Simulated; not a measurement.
Step 1 of the relaxation of a W vacancy with two H atoms off centre inside it in bcc W, charge 0: positions (Å) and forces (eV/Å). All values below come from PBE, PAW (plane waves to 420 eV). 4×4×4 shifted k-points, no spin polarisation. The relaxation began from host sites. No random moves were made, so the site's symmetry is held. Other starts of this defect can end lower.

```
55
Lattice="9.5529 0.0000 0.0000 0.0000 9.5529 0.0000 0.0000 0.0000 9.5529" Properties=species:S:1:pos:R:3:forces:R:3 pbc="T T T"
W      1.5921     1.5921     1.5921   -0.2411   -0.0271   -0.0271
W      0.0000     0.0000     3.1843    0.0000    0.0000   -0.3637
W      1.5921     1.5921     4.7764    0.0561    0.0406    0.0000
W      0.0000     0.0000     6.3686    0.0000    0.0000    0.3637
W      1.5921     1.5921     7.9607   -0.2411   -0.0271    0.0271
W      0.0000     3.1843     0.0000    0.0000   -0.3637    0.0000
W      1.5921     4.7764     1.5921    0.0561    0.0000    0.0406
W      0.0000     3.1843     3.1843    0.0000   -0.1113   -0.1113
W      1.5921     4.7764     4.7764   -0.0628    0.0000    0.0000
W      0.0000     3.1843     6.3686    0.0000   -0.1113    0.1113
W      1.5921     4.7764     7.9607    0.0561    0.0000   -0.0406
W      0.0000     6.3686     0.0000    0.0000    0.3637    0.0000
W      1.5921     7.9607     1.5921   -0.2411    0.0271   -0.0271
W      0.0000     6.3686     3.1843    0.0000    0.1113   -0.1113
W      1.5921     7.9607     4.7764    0.0561   -0.0406    0.0000
W      0.0000     6.3686     6.3686    0.0000    0.1113    0.1113
W      1.5921     7.9607     7.9607   -0.2411    0.0271    0.0271
W      3.1843     0.0000     0.0000   -0.4396    0.0000    0.0000
W      4.7764     1.5921     1.5921    0.0000    0.0354    0.0354
W      3.1843     0.0000     3.1843   -0.0325    0.0000   -0.0191
W      4.7764     1.5921     4.7764    0.0000   -0.0263    0.0000
W      3.1843     0.0000     6.3686   -0.0325    0.0000    0.0191
W      4.7764     1.5921     7.9607    0.0000    0.0354   -0.0354
W      3.1843     3.1843     0.0000   -0.0325   -0.0191    0.0000
W      4.7764     4.7764     1.5921    0.0000    0.0000   -0.0263
W      3.1843     3.1843     3.1843   -0.0770   -0.0788   -0.0788
W      4.7764     4.7764     4.7764    0.0000    0.0000    0.0000
W      3.1843     3.1843     6.3686   -0.0770   -0.0788    0.0788
W      4.7764     4.7764     7.9607    0.0000    0.0000    0.0263
W      3.1843     6.3686     0.0000   -0.0325    0.0191    0.0000
W      4.7764     7.9607     1.5921    0.0000   -0.0354    0.0354
W      3.1843     6.3686     3.1843   -0.0770    0.0788   -0.0788
W      4.7764     7.9607     4.7764    0.0000    0.0263    0.0000
W      3.1843     6.3686     6.3686   -0.0770    0.0788    0.0788
W      4.7764     7.9607     7.9607    0.0000   -0.0354   -0.0354
W      6.3686     0.0000     0.0000    0.4396    0.0000    0.0000
W      7.9607     1.5921     1.5921    0.2411   -0.0271   -0.0271
W      6.3686     0.0000     3.1843    0.0325    0.0000   -0.0191
W      7.9607     1.5921     4.7764   -0.0561    0.0406    0.0000
W      6.3686     0.0000     6.3686    0.0325    0.0000    0.0191
W      7.9607     1.5921     7.9607    0.2411   -0.0271    0.0271
W      6.3686     3.1843     0.0000    0.0325   -0.0191    0.0000
W      7.9607     4.7764     1.5921   -0.0561    0.0000    0.0406
W      6.3686     3.1843     3.1843    0.0770   -0.0788   -0.0788
W      7.9607     4.7764     4.7764    0.0628    0.0000    0.0000
W      6.3686     3.1843     6.3686    0.0770   -0.0788    0.0788
W      7.9607     4.7764     7.9607   -0.0561    0.0000   -0.0406
W      6.3686     6.3686     0.0000    0.0325    0.0191    0.0000
W      7.9607     7.9607     1.5921    0.2411    0.0271   -0.0271
W      6.3686     6.3686     3.1843    0.0770    0.0788   -0.0788
W      7.9607     7.9607     4.7764   -0.0561   -0.0406    0.0000
W      6.3686     6.3686     6.3686    0.0770    0.0788    0.0788
W      7.9607     7.9607     7.9607    0.2411    0.0271    0.0271
H      1.1941     0.0000     0.0000    0.5741    0.0000    0.0000
H     -1.1941     0.0000     0.0000   -0.5741    0.0000    0.0000
```

The cell's energy here lies 0.088 eV above the relaxed end, reached after 5 steps.
